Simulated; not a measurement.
```yaml
crystal:
  lattice:
    - [24.00000, 0.00000, 0.00000]
    - [0.00000, 24.00000, 0.00000]
    - [0.00000, 0.00000, 3.96349]
  atoms:
    - { symbol: Na, position: [0.23581, 0.42111, 0.50000] }
    - { symbol: Na, position: [0.23581, 0.57889, 0.50000] }
    - { symbol: Na, position: [0.32354, 0.32354, 0.00000] }
    - { symbol: Na, position: [0.32931, 0.50000, 0.00000] }
    - { symbol: Na, position: [0.32354, 0.67646, 0.00000] }
    - { symbol: Na, position: [0.42111, 0.23581, 0.50000] }
    - { symbol: Na, position: [0.41114, 0.41114, 0.50000] }
    - { symbol: Na, position: [0.41114, 0.58886, 0.50000] }
    - { symbol: Na, position: [0.42111, 0.76419, 0.50000] }
    - { symbol: Na, position: [0.50000, 0.32931, 0.00000] }
    - { symbol: Na, position: [0.50000, 0.50000, 0.00000] }
    - { symbol: Na, position: [0.50000, 0.67069, 0.00000] }
    - { symbol: Na, position: [0.57889, 0.23581, 0.50000] }
    - { symbol: Na, position: [0.58886, 0.41114, 0.50000] }
    - { symbol: Na, position: [0.58886, 0.58886, 0.50000] }
    - { symbol: Na, position: [0.57889, 0.76419, 0.50000] }
    - { symbol: Na, position: [0.67646, 0.32354, 0.00000] }
    - { symbol: Na, position: [0.67069, 0.50000, 0.00000] }
    - { symbol: Na, position: [0.67646, 0.67646, 0.00000] }
    - { symbol: Na, position: [0.76419, 0.42111, 0.50000] }
    - { symbol: Na, position: [0.76419, 0.57889, 0.50000] }
```

Computed with PBE (plane waves to 420 eV, PAW). Mesh 1×1×16. No spin polarisation. It repeats along c; a and b span vacuum. A model structure. Symmetry and one short period hold its shape; lower forms weren't sought. Buckling under compression is shut out by symmetry and the short period.

**Question.** Say what this body is, and give its properties.

**Answer.** Bare Na wire along [100], 21 atoms a period. An idealised model, cut from the bulk lattice.
| Property | Result |
|---|---|
| largest distance between nuclei across the axis | 13.23 Å |
| energy over the bulk Na | +133 meV/atom |
| PBE gap | none (under 0.01 eV) |
| work function (PBE) | 2.67 eV |
| axial stiffness dF/dε | 25 nN |
